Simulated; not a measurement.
Start of a relaxation of (Si)1/(GaP)3 zinc blende (110) superlattice on Si:

```yaml
crystal:
  lattice:
    - [3.86904, 0.00000, 0.00000]
    - [0.00000, 5.46735, 0.00000]
    - [0.00000, 0.00000, 7.81023]
  atoms:
    - { symbol: Si, position: [0.00000, 0.00000, 0.00000] }
    - { symbol: Si, position: [0.50000, 0.25000, 0.00000] }
    - { symbol: Ga, position: [0.50000, 0.50000, 0.24923] }
    - { symbol: P, position: [0.00000, 0.75000, 0.24923] }
    - { symbol: Ga, position: [0.00000, 0.00000, 0.50000] }
    - { symbol: P, position: [0.50000, 0.25000, 0.50000] }
    - { symbol: Ga, position: [0.50000, 0.50000, 0.75077] }
    - { symbol: P, position: [0.00000, 0.75000, 0.75077] }
```

These are PBE (plane waves to 420 eV, PAW) values and carry that method's errors. Scalar-relativistic, without spin–orbit coupling. Its k-point mesh 6×5×3, Fermi–Dirac width 0.01 eV.

Held fixed: cell quantities a, b, angles; free forces relaxed under 0.02 eV/Å.

Question: What does it relax into, and how much energy is released?

Answer: The energy falls by 0.090 eV, and the end has space group Pmm2, which the start had and the run cannot lower.

```yaml
crystal:
  lattice:
    - [3.86904, 0.00000, 0.00000]
    - [0.00000, 5.46735, 0.00000]
    - [0.00000, 0.00000, 7.80019]
  atoms:
    - { symbol: Si, position: [0.00000, 0.98813, 0.00000] }
    - { symbol: Si, position: [0.50000, 0.23125, 0.00000] }
    - { symbol: Ga, position: [0.50000, 0.49652, 0.24449] }
    - { symbol: P, position: [0.00000, 0.75455, 0.24691] }
    - { symbol: Ga, position: [0.00000, 0.01392, 0.50000] }
    - { symbol: P, position: [0.50000, 0.26456, 0.50000] }
    - { symbol: Ga, position: [0.50000, 0.49652, 0.75551] }
    - { symbol: P, position: [0.00000, 0.75455, 0.75309] }
```
